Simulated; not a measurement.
## Equilibrium lattice constant a of BBi (model structure, from the CsCl type, Pm-3m, No. 221) at several levels of theory

No measured value is used here.

```json
[
 {"level (code)": "PBE", "value (Å)": "3.355"},
 {"level (code)": "PBEsol", "value (Å)": "___"},
 {"level (code)": "PBE-D3(BJ)", "value (Å)": "3.326"}
]
```

The PBE-D3(BJ) run warned that a distance in its relaxed cell lies near a switch of the dispersion term, which can shift that level's lattice constant.

Q: Complete the blanks.

A: 
- PBEsol, value (Å): 3.306

Density-functional levels without +SOC have no spin–orbit coupling. The program's density-functional and Hartree–Fock values are scalar-relativistic unless marked +SOC, with PAW data made under PBE.

A model structure was made by putting elements into a prototype or built by hand; it is no filed structure, need not be a known phase, and can be a saddle point held by its symmetry.
